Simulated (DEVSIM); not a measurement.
System: Al/Ta2O5/n-In0.53Ga0.47As capacitor, at 300 K.

| layer (left to right) | material | thickness (nm) | Nd (cm⁻³) |
|---|---|---|---|
| 1 | Ta2O5 | 3.50 | - |
| 2 | In0.53Ga0.47As | 2300 | 6.1e16 |

Metal gate on the left, work function 4.1 eV. Fixed charge at the semiconductor interface 2.9e10 cm⁻² (in units of +e); no interface traps.

The device is made up for the run: typed textbook-type constants, with dimensions and the other settings drawn at random. Values at 300 K; Nc and Nv go as T^1.5, mobilities as T to minus their exponent, the gap by Varshni's rule with the affinity fixed.

| parameter | Ta2O5 | In0.53Ga0.47As |
|---|---|---|
| gap (eV) | 4.4 | 0.74 |
| affinity (eV) | 3.3 | 4.51 |
| permittivity | 24 | 13.9 |
| Nc (cm⁻³) | - | 2.1e17 |
| Nv (cm⁻³) | - | 7.7e18 |
| Varshni α (eV/K) | - | 0.00035 |
| Varshni β (K) | - | 190 |

Model (solved in DEVSIM): 1D Poisson equation in equilibrium, Boltzmann statistics, complete ionisation; no quantum confinement or tunnelling. Metal contacts follow the ideal Schottky-Mott rule: no Fermi-level pinning, no interface dipoles.

Base results: minimum of the low-frequency capacitance (μF/cm²) 0.115; threshold voltage (band bending 2φF) (V) -1.05.

What follows from this one change: substrate doping 6.1e+16 → 3e+15 cm^-3?

minimum of the low-frequency capacitance 0.115 → 0.0318 μF/cm²; threshold voltage (band bending 2φF) -1.05 → -0.95 V.

What follows from this one change: fixed charge 2.9e+10 → 8.729e+12 cm^-2?

minimum of the low-frequency capacitance little changed (0.115 μF/cm²); threshold voltage (band bending 2φF) -1.05 → -1.28 V.

What follows from this one change: temperature 300 → 450 K?

minimum of the low-frequency capacitance 0.115 → 0.155 μF/cm²; threshold voltage (band bending 2φF) -1.05 → -0.91 V.
